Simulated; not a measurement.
A hypothetical phase is included: elements placed on a structure type, which no database files for this compound.

By PBEsol, the system below comes out a metal.

Number of open channels of spin up (started ferromagnetic, but the moments vanished: the state shown is non-magnetic and both spins are alike) at the Fermi level over the two-dimensional zone of Fe (Fd-3m, diamond, 2 atoms a cell, 13.9 Å³ an atom), current along the normal of (111), in fractions of the in-plane reciprocal vectors; no spin-orbit coupling.

Computed with PBEsol (plane waves, PAW).

```
|559995599999955999555555500000055555|
|599995555999955559999555000000000055|
|599995555599955555999955000000000005|
|555559999995059999995555500000000000|
|599559999999559999999559950000000000|
|099955999999555599999955999000000000|
|099995999999955599999995999900000000|
|599995055599995559999555059999550005|
|559555555555999999995555555559555555|
|595555999555599999999555599955559555|
|599559999995599999999955999999559955|
|559999999999999999999999999999999995|
|559995999999999999999999999999995999|
|555595555999555599999999555599955559|
|555555555599555559999999555559955555|
|550005599995055599995559999555059999|
|500000059999559999995555999999559999|
|000000000099955999999555599999955999|
|000000000009955599999955599999955599|
|500000000000555559999995059999995555|
|550000000000555555999555555559995555|
|555000000000055599995555999955559999|
|555500000000055559999559999999559999|
|555555550005555555555555550005555555|
```
Scale: ten equal steps from 0 (start of '0') to 2 (end of '9'), in the order '0123456789'; x runs from -0.500 to 0.472, y from -0.500 (bottom) to 0.472 (top).

Q: The cell's area is 10.03 Å². Estimate the mean number of channels and the conductance per area of one spin.

A: Mean 1.27 channels, 17 % of the zone closed; G/A = 3.874 × 10⁻⁵ S × 1.27 / 10.03 Å² = 0.49 × 10¹⁵ S/m².
